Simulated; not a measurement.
## A computed series for Mg2Sn: response to strain

The parent structure is Mg2Sn (space group Fm-3m, No. 225; a = 6.8176 Å; relaxed with 0.1 eV smearing). Axes: x, y, z lie along the cube axes.

Strains are applied to the cell and any free atomic positions relax; under biaxial strain the out-of-plane vector relaxes too; under stress the whole cell relaxes.

Computed with PBE, spin-orbit coupling left out.

Notes on the quantities. pressure: mean of the normal stresses, compression positive.

```tsv
change	space group	out-of-plane strain	pressure
base	Fm-3m (No. 225)	–	0.0 GPa
biaxial strain −1.11 %, plane normal [001], relaxed out of plane	I4/mmm (No. 139)	+0.81 %	0.6 GPa
biaxial strain +0.79 %, plane normal [001], relaxed out of plane	I4/mmm (No. 139)	-0.59 %	[?]
biaxial strain −1.95 %, plane normal [111], relaxed out of plane	R-3m (No. 166)	[?]	1.3 GPa
biaxial strain −0.53 %, plane normal [111], relaxed out of plane	R-3m (No. 166)	[?]	0.3 GPa
biaxial strain +2.64 %, plane normal [111], relaxed out of plane	R-3m (No. 166)	-1.33 %	-1.4 GPa
biaxial strain +3.52 %, plane normal [111], relaxed out of plane	R-3m (No. 166)	-1.75 %	[?]
biaxial strain +4.98 %, plane normal [111], relaxed out of plane	R-3m (No. 166)	-2.44 %	-2.4 GPa
uniaxial strain ε_zz = −0.19 %	I4/mmm (No. 139)	–	0.1 GPa
uniaxial stress, 3 GPa tension along z	I4/mmm (No. 139)	–	–
```

What belongs in the blanks?


- biaxial strain +0.79 %, plane normal [001], relaxed out of plane, pressure: -0.4 GPa
- biaxial strain −1.95 %, plane normal [111], relaxed out of plane, out-of-plane strain: +1.04 %
- biaxial strain −0.53 %, plane normal [111], relaxed out of plane, out-of-plane strain: +0.29 %
- biaxial strain +3.52 %, plane normal [111], relaxed out of plane, pressure: -1.8 GPa

Stability under load was not tested beyond the relaxation.
